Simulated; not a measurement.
System: CsCl-type TlI (high-temperature phase). Method: LDA+SOC (plane waves, PAW).

Settings: plane-wave cutoff 520 eV, 8×8×8 k mesh, Fermi–Dirac smearing 0.01 eV, PAW data made under PBE.

Cell (measured lattice):

TlI is modelled in the cubic space group Pm-3m (No. 221), the CsCl type structure, Pearson symbol cP2. Cell: a = b = c = 4.2050 Å, α = β = γ = 90.00°. Tl on 1a sees 8 I at 3.642 Å (cubic). I on 1b is surrounded by 8 Tl at 3.642 Å (cubic). (Neighbours: up to the widest gap in distance over summed covalent radii, below 1.35, at either atom; cation-cation and far metal-metal contacts left out.)

**Question.** What does this level give for the band gap, smallest direct gap on the k points sampled and Γ–Γ gap?

**Answer.** 
band gap: 0.64 eV (indirect)
smallest direct gap on the k points sampled: 1.43 eV
Γ–Γ gap: 5.44 eV

Note: cell and atoms aren't relaxed at this level (pressure -2.4 GPa).

Static lattice: no zero-point or thermal effects.

Cost on a shared machine: about 70 core-seconds (a rough figure).
